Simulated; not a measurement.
**Effective masses and thermopower of BN (R3m)**

```yaml
crystal:
  lattice:
    - [-0.01159, 1.79251, 1.79251]
    - [1.79251, -0.01159, 1.79251]
    - [1.79251, 1.79251, -0.01159]
  atoms:
    - { symbol: B, position: [0.99989, 0.99989, 0.99989] }
    - { symbol: N, position: [0.25011, 0.25011, 0.25011] }
```

Computed with PBE, rigid bands (plane waves, PAW, scalar-relativistic). Condition of this run: uniaxial stress along [111] of 9 GPa (compression positive) (the target of the relaxation). How the cell was made: cell and atoms relaxed with PBEsol, then loaded as said.

band gap: 4.45 eV
electron conductivity mass (300 K, dilute): 0.39 mₑ
hole conductivity mass (300 K, dilute): 0.67 mₑ
effective density of states N_c (300 K): 2.2e19 cm⁻³
effective density of states N_v (300 K): 3.0e19 cm⁻³
density-of-states mass, electrons: 0.92 mₑ
density-of-states mass, holes: 1.13 mₑ
Seebeck coefficient, n-type 1e19 cm⁻³, 300 K: -285 μV/K
best n-type power factor at 300 K for τ = 10 fs (best axis; densities from 1e16 to 1e21 cm⁻³ tried, whether or not they can be reached): 9.2 μW/(cm·K²) at 1e20 cm⁻³
Seebeck coefficient, p-type 1e19 cm⁻³, 300 K: 381 μV/K
best p-type power factor at 300 K for τ = 10 fs (best axis; densities from 1e16 to 1e21 cm⁻³ tried, whether or not they can be reached): 19.6 μW/(cm·K²) at 3e20 cm⁻³

Rigid bands; masses and Seebeck coefficients take one relaxation time τ for all states and one kind of carrier; polarons and phonon drag are left out. Spin-orbit coupling is left out. Geometry: cell and atoms relaxed with PBEsol.
